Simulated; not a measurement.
Start from TiS2 in the CdI2 type structure (space group P-3m1, No. 164; layered, stacked along the Cartesian z axis).

```xyz
3
Lattice="3.4100 0.0000 0.0000 -1.7050 2.9531 0.0000 0.0000 0.0000 5.7407" Properties=species:S:1:pos:R:3 pbc="T T T"
Ti     0.0000     0.0000     0.0000
S      0.0000     1.9688     1.4060
S      1.7050     0.9844     4.3347
```

Cartesian axes are those of the cell as printed.

Method: Kohn–Sham DFT with the r2SCAN+rVV10 functional, run with PAW and 500 eV plane waves, no spin-orbit coupling.

Perturbation: uniaxial strain ε_zz = +3.39 %, all other strain components held at zero; the atoms relax in the strained cell.

### Question
Predict the stress tensor and what it implies for the stiffness.

### Answer
Stress of the strained cell less that of the base (GPa, compression positive):
```
  -0.25    0.00    0.00
   0.00   -0.25    0.00
   0.00    0.00   -1.06
```

Then −Δσ_ii/ε with ε = 0.0339 gives secant stiffness values (nonlinear terms included at this strain): C33 ≈ 31 GPa.

Stability against distortions was not tested. All final runs are without spin polarisation.
